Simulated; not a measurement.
Start of a relaxation of hcp Ti (0 0 1) on alpha Ga2O3 (0 0 1) (film strained to the substrate, started from cuts of the bulks and a machine-learned relaxation), prepared with a machine-learned potential:

```
CELL_PARAMETERS angstrom
      5.05783     0.00000    -0.09844
     -2.52892     4.38021     0.04639
     -2.00176     1.80726    24.54362
ATOMIC_POSITIONS crystal
  Ga 0.03768 0.93416 0.23008
  Ga 0.66970 0.30354 0.14324
  Ga 0.36441 0.60978 0.20609
  Ga 0.72112 0.23898 0.29857
  O  0.70018 0.94956 0.16633
  O  0.30775 0.25862 0.16929
  O  0.68154 0.58677 0.26293
  O  0.38083 0.89142 0.26356
  O  0.07245 0.28056 0.26359
  O  0.02207 0.65093 0.17199
  Ga 0.74522 0.18447 0.41545
  Ga 0.39201 0.56059 0.32296
  Ga 0.07544 0.86398 0.39098
  Ga 0.41874 0.48444 0.48138
  O  0.42911 0.21229 0.35707
  O  0.03586 0.51471 0.35707
  O  0.39476 0.83826 0.44989
  O  0.07892 0.13041 0.45177
  O  0.77903 0.52129 0.45236
  O  0.73394 0.90747 0.35725
  Ga 0.24189 0.53336 0.95294
  Ga 0.10851 0.79999 0.50779
  Ga 0.83811 0.99730 0.66498
  Ga 0.99287 0.94977 0.11185
  O  0.18541 0.46887 0.54634
  O  0.82429 0.69605 0.56381
  O  0.88004 0.16476 0.05368
  O  0.67324 0.55731 0.07745
  O  0.24568 0.93652 0.05678
  O  0.41773 0.04882 0.56282
  Ti 0.46234 0.27510 0.70071
  Ti 0.46466 0.38596 0.59495
  Ti 0.15807 0.70250 0.62019
  Ti 0.20297 0.06155 0.79730
  Ti 0.06611 0.55712 0.72514
  Ti 0.63742 0.81463 0.76340
  Ti 0.78616 0.35473 0.82001
  Ti 0.35835 0.60363 0.85143
  Ti 0.94199 0.89003 0.89502
  Ti 0.57294 0.19788 0.91884
  Ti 0.90096 0.89235 0.00060
  Ti 0.58459 0.26400 0.02338
```

Level of theory: PBE (plane waves to 420 eV, PAW). No spin–orbit coupling; the runs are not spin-polarised. Its k-point mesh 6×6×1, Fermi–Dirac width 0.05 eV.

Held fixed: cell quantities a, b, gamma; free forces relaxed under 0.04 eV/Å.

**Question.** What does it relax into, and how much energy is released?

**Answer.** The energy falls by 4.624 eV, and the end has space group P1.

```
CELL_PARAMETERS angstrom
      5.04740    -0.00977    -0.33908
     -2.53882     4.37092    -0.18220
     -3.15685    -0.14638    25.16090
ATOMIC_POSITIONS crystal
  Ga 0.96135 0.86674 0.22621
  Ga 0.50688 0.15783 0.14649
  Ga 0.25535 0.51641 0.20128
  Ga 0.70577 0.23549 0.29377
  O  0.54407 0.81241 0.15770
  O  0.15217 0.12430 0.16555
  O  0.62658 0.54494 0.25519
  O  0.33529 0.85605 0.25664
  O  0.01693 0.24274 0.25693
  O  0.88558 0.53451 0.16715
  Ga 0.84544 0.29269 0.40717
  Ga 0.40182 0.58174 0.31817
  Ga 0.15717 0.95080 0.39019
  Ga 0.57913 0.64578 0.46350
  O  0.46868 0.26163 0.34895
  O  0.07544 0.57422 0.34858
  O  0.53321 0.98012 0.44052
  O  0.21104 0.28277 0.43825
  O  0.92300 0.65912 0.44503
  O  0.77698 0.95532 0.34943
  Ga 0.06936 0.64715 0.92831
  Ga 0.39106 0.98971 0.52710
  Ga 0.96034 0.88027 0.69617
  Ga 0.76379 0.74435 0.10218
  O  0.59274 0.72586 0.53631
  O  0.09864 0.64037 0.58629
  O  0.59474 0.89200 0.04143
  O  0.44728 0.31754 0.08001
  O  0.96823 0.72871 0.04476
  O  0.60061 0.24086 0.64673
  Ti 0.48432 0.37973 0.71490
  Ti 0.71918 0.55805 0.59792
  Ti 0.38037 0.82327 0.65270
  Ti 0.15615 0.08497 0.80466
  Ti 0.96448 0.37228 0.71644
  Ti 0.51617 0.88021 0.76614
  Ti 0.85470 0.44411 0.82002
  Ti 0.49774 0.63381 0.86375
  Ti 0.06135 0.14725 0.91183
  Ti 0.54075 0.14831 0.90525
  Ti 0.64172 0.69407 0.97996
  Ti 0.31953 0.02600 0.02168
```
